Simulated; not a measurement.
Starting geometry of a relaxation of a model of amorphous Si30N44Hf3, as a machine-learned potential (CHGNet) left it. It is a model cell: composition and starting density were chosen by hand, and all elements were melted together.

```yaml
crystal:
  lattice:
    - [9.54683, 0.00000, 0.00000]
    - [0.00000, 9.54683, 0.00000]
    - [0.00000, 0.00000, 9.54683]
  atoms:
    - { symbol: Si, position: [0.37406, 0.84434, 0.99490] }
    - { symbol: Si, position: [0.87091, 0.93591, 0.66741] }
    - { symbol: Si, position: [0.68169, 0.92136, 0.88467] }
    - { symbol: Si, position: [0.68464, 0.74612, 0.61652] }
    - { symbol: Si, position: [0.07413, 0.09787, 0.80129] }
    - { symbol: Si, position: [0.83662, 0.05954, 0.03313] }
    - { symbol: Si, position: [0.39667, 0.79906, 0.51761] }
    - { symbol: Si, position: [0.25142, 0.50259, 0.82033] }
    - { symbol: Si, position: [0.71491, 0.33399, 0.53885] }
    - { symbol: Si, position: [0.41919, 0.65576, 0.24647] }
    - { symbol: Si, position: [0.28536, 0.12552, 0.05667] }
    - { symbol: Si, position: [0.73915, 0.58823, 0.34829] }
    - { symbol: Si, position: [0.26407, 0.39209, 0.10934] }
    - { symbol: Si, position: [0.12166, 0.66786, 0.02888] }
    - { symbol: Si, position: [0.48090, 0.53334, 0.66436] }
    - { symbol: Si, position: [0.23728, 0.87771, 0.24065] }
    - { symbol: Si, position: [0.91368, 0.77112, 0.40986] }
    - { symbol: Si, position: [0.26860, 0.43893, 0.41834] }
    - { symbol: Si, position: [0.79068, 0.22947, 0.30334] }
    - { symbol: Si, position: [0.60812, 0.24837, 0.01129] }
    - { symbol: Si, position: [0.15030, 0.61203, 0.55355] }
    - { symbol: Si, position: [0.05251, 0.15330, 0.25681] }
    - { symbol: Si, position: [0.60221, 0.05345, 0.58859] }
    - { symbol: Si, position: [0.36227, 0.20249, 0.82233] }
    - { symbol: Si, position: [0.83018, 0.71669, 0.07153] }
    - { symbol: Si, position: [0.16911, 0.80120, 0.75773] }
    - { symbol: Si, position: [0.40551, 0.27511, 0.59191] }
    - { symbol: Si, position: [0.01199, 0.30175, 0.54659] }
    - { symbol: Si, position: [0.80206, 0.22324, 0.79589] }
    - { symbol: Si, position: [0.53136, 0.66238, 0.93354] }
    - { symbol: N, position: [0.15296, 0.73558, 0.18463] }
    - { symbol: N, position: [0.30354, 0.34738, 0.73043] }
    - { symbol: N, position: [0.88824, 0.12524, 0.18623] }
    - { symbol: N, position: [0.37019, 0.80276, 0.34290] }
    - { symbol: N, position: [0.21789, 0.79128, 0.92396] }
    - { symbol: N, position: [0.43170, 0.69672, 0.07896] }
    - { symbol: N, position: [0.32425, 0.48628, 0.25175] }
    - { symbol: N, position: [0.56674, 0.58525, 0.31355] }
    - { symbol: N, position: [0.79098, 0.67147, 0.49745] }
    - { symbol: N, position: [0.64853, 0.27363, 0.18148] }
    - { symbol: N, position: [0.66508, 0.17340, 0.45631] }
    - { symbol: N, position: [0.17900, 0.23926, 0.15077] }
    - { symbol: N, position: [0.08845, 0.16938, 0.63750] }
    - { symbol: N, position: [0.84691, 0.69881, 0.25083] }
    - { symbol: N, position: [0.89205, 0.93520, 0.48941] }
    - { symbol: N, position: [0.74229, 0.06714, 0.71076] }
    - { symbol: N, position: [0.93356, 0.15260, 0.90016] }
    - { symbol: N, position: [0.14555, 0.01271, 0.30995] }
    - { symbol: N, position: [0.27807, 0.86557, 0.62962] }
    - { symbol: N, position: [0.95502, 0.63438, 0.97491] }
    - { symbol: N, position: [0.22962, 0.10278, 0.88718] }
    - { symbol: N, position: [0.34444, 0.97231, 0.11763] }
    - { symbol: N, position: [0.41543, 0.25569, 0.99889] }
    - { symbol: N, position: [0.54770, 0.38895, 0.57760] }
    - { symbol: N, position: [0.41900, 0.56115, 0.82949] }
    - { symbol: N, position: [0.13595, 0.61770, 0.73012] }
    - { symbol: N, position: [0.66489, 0.08283, 0.97732] }
    - { symbol: N, position: [0.63192, 0.60810, 0.70808] }
    - { symbol: N, position: [0.45964, 0.13104, 0.68226] }
    - { symbol: N, position: [0.56327, 0.87198, 0.55580] }
    - { symbol: N, position: [0.76173, 0.40936, 0.38195] }
    - { symbol: N, position: [0.34939, 0.59020, 0.53343] }
    - { symbol: N, position: [0.77841, 0.81093, 0.75314] }
    - { symbol: N, position: [0.07972, 0.74475, 0.46739] }
    - { symbol: N, position: [0.34151, 0.27729, 0.42880] }
    - { symbol: N, position: [0.69113, 0.61968, 0.99822] }
    - { symbol: N, position: [0.51764, 0.84434, 0.88375] }
    - { symbol: N, position: [0.81226, 0.88501, 0.01446] }
    - { symbol: N, position: [0.69885, 0.34228, 0.88256] }
    - { symbol: N, position: [0.85659, 0.34166, 0.65496] }
    - { symbol: N, position: [0.03512, 0.92656, 0.74581] }
    - { symbol: N, position: [0.19080, 0.49410, 0.98797] }
    - { symbol: N, position: [0.10585, 0.44986, 0.49012] }
    - { symbol: N, position: [0.96363, 0.23233, 0.39046] }
    - { symbol: Hf, position: [0.80407, 0.54279, 0.83548] }
    - { symbol: Hf, position: [0.53149, 0.36951, 0.32655] }
    - { symbol: Hf, position: [0.11387, 0.97526, 0.51621] }
```

All values below come from PBE, scalar-relativistic without spin-orbit coupling (plane waves to 420 eV, PAW). Sampling: the zone centre alone; Fermi-Dirac width 0.02 eV; no spin polarisation. The cell may change its volume and shape.

Cut-offs for bonds: Si-Si 2.60 Å, Si-N 2.18 Å, Si-Hf 2.89 Å, N-N 1.70 Å, N-Hf 2.71 Å, Hf-Hf 3.34 Å. Two cations that share two anions don't count as bonded, nor two that share one unless they lie closer than Si-Si 2.38 Å, Si-Hf 2.81 Å, Hf-Hf 3.25 Å.

Q: What does the relaxation do?

A: The energy falls by 27 meV/atom in 14 steps, and the largest force component goes from 0.79 to 0.022 eV/Å. The run converged. The volume changes by +6.0 %, to 922.0 Å³ (the energy change holds a step of up to some meV/atom where a fresh plane-wave basis is taken at the new cell). Stress components of up to 0.0 GPa stay. Mean coordination at one set of cut-offs (metal atoms count anions alone where O, N, F or Cl are present): Si 4.00 to 4.00, N 3.16 to 3.11, Hf 6.33 to 5.67. A later run seeded with moments lost them.

Q: How do the atoms move (Å, apart from the cell's own change and a common shift)?

A: 
```csv
atom,dx,dy,dz
Si13,-0.37,0.15,0.15
N53,0.23,-0.26,-0.19
N57,0.25,0.01,-0.27
N46,0.10,0.16,-0.29
N31,-0.19,0.18,-0.12
Si3,0.02,-0.15,0.20
N37,-0.21,0.08,0.06
N63,-0.07,0.20,0.05
Si6,0.17,-0.01,-0.10
N73,0.12,-0.07,0.14
N67,0.01,-0.01,0.19
N33,0.10,0.09,-0.12
N38,-0.10,-0.13,-0.05
N47,0.09,-0.06,-0.13
Si20,0.12,-0.09,-0.06
N64,-0.09,-0.10,0.08
Si17,-0.09,-0.08,0.10
N68,0.01,-0.02,0.16
Si11,0.10,0.06,-0.10
Si14,-0.04,0.12,-0.09
N39,-0.15,-0.01,0.04
Hf76,0.03,-0.15,-0.03
N34,-0.14,-0.05,0.01
Si12,-0.13,0.00,0.03
N44,-0.10,-0.05,0.08
N58,-0.01,0.10,0.08
Si24,0.09,-0.05,-0.08
N69,0.13,-0.01,0.03
N41,-0.06,0.08,-0.08
N59,0.04,0.04,-0.11
N65,0.08,0.09,0.02
N52,-0.12,0.04,0.01
Si21,-0.06,-0.03,0.10
Si5,0.07,-0.01,-0.10
N40,0.02,-0.10,-0.06
Hf77,-0.04,-0.11,0.01
N43,-0.03,-0.07,-0.08
Si4,-0.04,0.08,0.07
Si25,0.03,-0.03,0.10
Si30,-0.03,-0.01,0.10
Si19,0.05,0.03,-0.09
N74,0.02,0.08,-0.06
N45,-0.02,-0.08,0.06
N51,0.05,0.04,-0.08
N61,-0.10,-0.01,-0.02
N54,0.06,0.04,0.07
Si15,0.04,0.01,0.09
Si1,-0.03,0.01,0.09
Si2,-0.01,0.09,0.01
Hf75,-0.06,0.00,0.07
Si18,0.04,0.04,0.06
N36,-0.06,-0.01,0.06
N48,-0.02,0.01,0.09
N62,0.02,0.04,0.07
N42,0.08,-0.02,-0.02
Si27,0.04,0.07,0.00
Si23,0.03,0.03,-0.07
Si16,-0.06,0.04,-0.03
N49,-0.03,-0.05,-0.04
N71,0.04,-0.02,-0.05
N35,0.05,0.00,-0.05
N56,0.03,-0.03,0.06
Si10,-0.06,-0.03,0.02
N55,0.03,-0.02,0.06
Si7,-0.04,-0.05,-0.02
Si29,0.02,-0.04,-0.04
Si8,0.05,-0.02,0.03
N32,0.06,-0.03,0.00
N70,0.04,0.02,-0.04
N66,0.00,0.04,0.03
N60,-0.05,0.01,0.01
Si22,0.04,0.00,0.02
Si26,0.04,-0.01,-0.01
N50,-0.03,-0.02,0.02
N72,0.01,0.04,-0.01
Si9,0.03,0.02,-0.01
Si28,-0.01,-0.03,0.00
```
